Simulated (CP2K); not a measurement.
**Variants of one calculation on BaZrS3 (Pnma, 20 atoms in the cell)**

```xyz
20
Lattice="7.0631 0.0000 0.0000 0.0000 9.9414 0.0000 0.0000 0.0000 6.9929" Properties=species:S:1:pos:R:3 pbc="T T T"
Ba     0.3039     2.4854     0.0612
Ba     6.7592     7.4561     6.9317
Ba     3.2276     7.4561     3.5577
Ba     3.8355     2.4854     3.4353
Zr     0.0000     0.0000     3.4965
Zr     3.5316     0.0000     0.0000
Zr     3.5316     4.9707     0.0000
Zr     0.0000     4.9707     3.4965
S      7.0219     2.4854     3.9223
S      0.0412     7.4561     3.0706
S      3.5728     7.4561     0.4259
S      3.4903     2.4854     6.5671
S      1.5063     9.6251     5.5008
S      5.5569     0.3163     1.4922
S      2.0253     0.3163     2.0043
S      5.0379     9.6251     4.9886
S      5.0379     5.2870     4.9886
S      2.0253     4.6544     2.0043
S      5.5569     4.6544     1.4922
S      1.5063     5.2870     5.5008
```

Base run A: PBE, GPW, DZVP-MOLOPT-SR-GTH basis, GTH-PBE potentials (GTH_POTENTIALS) (CP2K), self-consistent single point.

Its settings: CUTOFF = 500 Ry; REL_CUTOFF = 60 Ry; KPOINTS/SCHEME = MONKHORST-PACK 3 3 3; XC_FUNCTIONAL = PBE; Ba/BASIS_SET = DZVP-MOLOPT-SR-GTH-q10; Ba/POTENTIAL = GTH-PBE-q10; Zr/BASIS_SET = DZVP-MOLOPT-SR-GTH-q12; Zr/POTENTIAL = GTH-PBE-q12; S/BASIS_SET = DZVP-MOLOPT-SR-GTH-q6; S/POTENTIAL = GTH-PBE-q6; METHOD = GPW; EPS_DEFAULT = 1e-11; NGRIDS = 5; SCF_GUESS = ATOMIC; EPS_SCF = 1e-06; MAX_SCF = 100; ADDED_MOS = 26; MIXING/METHOD = BROYDEN_MIXING; MIXING/ALPHA = 0.4; MIXING/NBUFFER = 10.

The starting cell comes from a database of computed structures (which also holds hypothetical and non-ambient phases and stackings), without a prior relaxation at this level. Its lattice was rescaled by a random factor within 2.5 % of one. Values carry the incompleteness of an atom-centred basis.

ΔF is the free energy per atom less that of run A. A dash stands where there is no value to compare (another energy zero or no entropy term, no result, no spin, no clean gap, or a mesh too coarse for one). Total energies depend on the potentials, the functional and any Hubbard or dispersion term, so they are compared only between runs that share all of them.

Run A gave: pressure (GPa) 2.61; largest force (eV/Å) 0.054; gap on the mesh (eV) 0.970; k-points 14.

Runs:
- B: FULL_GRID: default → T
- C: CUTOFF: 500 Ry → 200 Ry
- D: PAIR_POTENTIAL/TYPE: default → DFTD3(BJ); REFERENCE_FUNCTIONAL: default → PBE; R_CUTOFF: default → 15 angstrom; CALCULATE_C9_TERM: default → T [PBE-D3(BJ)+ATM]
- E: ADDED_MOS: 26 → 64
- F: EPS_SCF: 1e-06 → 1e-08
- G: MIXING/ALPHA: 0.4 → 0.6
- H: EPS_SCF: 1e-06 → 0.001
- I: CHOLESKY: default → INVERSE

What does run D change against A?

The pressure goes from 2.61 to 0.55 GPa, the largest force hardly changes (0.054 to 0.058 eV/Å) and the gap on the mesh stays at 0.970 eV.

```
run  ΔF (meV/atom)  pressure (GPa)  largest force (eV/Å)  gap on the mesh (eV)  k-points
---  -------------  --------------  --------------------  --------------------  --------
A             0.00            2.61                 0.054                 0.970        14
B             0.00            2.61                 0.054                 0.970        27
C            -0.06            2.62                 0.054                 0.970        14
D                –            0.55                 0.058                 0.970        14
E             0.00            2.61                 0.054                 0.970        14
F             0.00            2.61                 0.054                 0.970        14
G             0.00            2.61                 0.054                 0.970        14
H             0.00            2.62                 0.054                 0.970        14
I             0.00            2.61                 0.054                 0.970        14
```
